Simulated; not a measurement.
## Pb: response to strain

The parent structure is Pb in the fcc (Cu type) structure (space group Fm-3m, No. 225; a = 5.040 Å; relaxed with 0.1 eV smearing). Axes: x, y, z lie along the cube axes.

Strains are applied to the cell and any free atomic positions relax.

Method: PBE, PAW, cutoff 420 eV, spin-orbit coupling left out.

Notes on the quantities. energy relative to the base: free energy F; pressure: mean of the normal stresses, compression positive.

| variant | energy relative to the base | volume per atom | pressure |
|---|---|---|---|
| base | 0 meV/atom | 32.01 Å³ | 0.0 GPa |
| tensor shear ε_xy = +1.71 % | +1.9 meV/atom | 32.00 Å³ | 0.0 GPa |
| tensor shear ε_xy = +0.86 % | +0.5 meV/atom | 32.00 Å³ | 0.0 GPa |
| tensor shear ε_xy = +1.14 % | +0.8 meV/atom | 32.00 Å³ | 0.0 GPa |
| tensor shear ε_xy = +0.29 % | +0.1 meV/atom | 32.01 Å³ | 0.0 GPa |
| tensor shear ε_xy = +2.00 % | … | 31.99 Å³ | 0.1 GPa |
| tensor shear ε_xy = +1.43 % | +1.3 meV/atom | 32.00 Å³ | 0.0 GPa |
| tensor shear ε_xy = +0.57 % | +0.2 meV/atom | 32.01 Å³ | 0.0 GPa |

### Question
Complete the table.

### Answer

- tensor shear ε_xy = +2.00 %, energy relative to the base: +2.6 meV/atom

Whether these cells are dynamically stable was not tested.
